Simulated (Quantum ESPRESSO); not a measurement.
**Short convergence ladders for Na₃BrO (P4mm, 5 atoms in the cell)**

```
CELL_PARAMETERS angstrom
      4.51046     0.00000     0.00000
      0.00000     4.51046     0.00000
      0.00000     0.00000     4.51046
ATOMIC_POSITIONS crystal
  Na 0.01108 0.50000 0.50000
  Na 0.50000 0.00000 0.50000
  Na 0.50000 0.50000 0.00000
  Br 0.00000 0.00000 0.00000
  O  0.50000 0.50000 0.50000
```

Base method: PBEsol, GBRV 1.5 ultrasoft (PBESOL) pseudopotentials (plane waves; Quantum ESPRESSO).

Base settings: ecutwfc = 40 Ry; ecutrho = 200 Ry; occupations = smearing; smearing = fermi-dirac; degauss = 0.00147 Ry; K_POINTS = automatic 2 2 2 0 0 0; conv_thr = 1e-08 Ry.

The count of work is k-points × plane waves × bands × iterations; it is no time. 

**The cutoff for other potential files**

Level: DFT, PBEsol, plane waves, PseudoDojo standard norm-conserving (PBESOL) pseudopotentials.

In this ladder: ecutrho = default; pseudopotentials = {Na: Na.upf, Br: Br.upf, O: O.upf}.

The second cell is the first with its lattice scaled by 0.98.

The mesh stays at the base's, so the ladder's end is converged at best in this setting alone.

Only quantities that move along the ladder and can be compared are tabulated; the gap is left out on so coarse a mesh.

```csv
ecutwfc,free energy less the last step's (meV/atom),energy of the compressed cell less the first (meV/atom),pressure (GPa),largest difference of a force vector from the last step's (eV/Å),count of work / last
40 Ry,6861.57,93.29,-210.26,0.084,0.11
50 Ry,1636.89,-28.03,-76.39,0.004,0.16
63 Ry,131.37,21.92,-9.63,0.004,0.23
76 Ry,3.68,16.36,0.65,0.001,0.34
90 Ry,0.51,16.36,1.16,0.003,0.39
108 Ry,0.33,16.35,1.17,0.003,0.57
135 Ry,0.12,16.35,1.16,0.002,0.79
180 Ry,0.00,16.30,1.17,0.000,1.0
```

Coarsest ecutwfc that holds the forces within 0.02 eV/Å of the last step, with all finer ones: 50 Ry, at 0.16 of the last step's count of work; the step before is off by 0.084 eV/Å.

Coarsest ecutwfc that holds the energy of the compressed cell less the first within 2 meV/atom of the last step, with all finer ones: 76 Ry, at 0.34 of the last step's count of work; the step before is off by 5.6 meV/atom.

Coarsest ecutwfc that holds the pressure within 0.05 GPa of the last step, with all finer ones: 90 Ry, at 0.39 of the last step's count of work; the step before is off by 0.52 GPa.

The energy difference between the two cells stays within 1 meV/atom of the last step's from 76 Ry on, the total only from 90 Ry on: much of the error is common to both cells and cancels.

At the lowest cutoff the pressure lies 211 GPa under the last step's, the usual sign of Pulay stress in an incomplete plane-wave basis.

**The relaxed cell against the cutoff**

On Na3BrO (Pm-3m, 5 atoms in the cell): atoms on their sites.

In this ladder: calculation = vc-relax; tprnfor = default; tstress = default. Moved along: ecutrho.

The mesh stays at the base's, so the ladder's end is converged at best in this setting alone.

Only quantities that move along the ladder and can be compared are tabulated; the gap is left out on so coarse a mesh.

| ecutwfc | relaxed volume (Å³/atom) | relaxation steps |
|---|---|---|
| 20 Ry | 12.385 | 4 |
| 24 Ry | 14.495 | 3 |
| 28 Ry | 16.493 | 3 |
| 34 Ry | 18.440 | 3 |
| 40 Ry | 19.083 | 5 |
| 48 Ry | 19.044 | 4 |
| 60 Ry | 19.078 | 5 |
| 80 Ry | 19.072 | 5 |

Coarsest ecutwfc that holds the relaxed volume within 0.038 Å³/atom of the last step, with all finer ones: 40 Ry; the step before is off by 0.63 Å³/atom.

At the lowest cutoff the cell relaxes to a volume 35 % smaller than at the highest.

On the base run: the starting cell comes from a database of computed structures (which also holds hypothetical and non-ambient phases and stackings), without a prior relaxation at this level. Its lattice was rescaled by up to half a per cent. One atom was moved a little off its site on purpose.
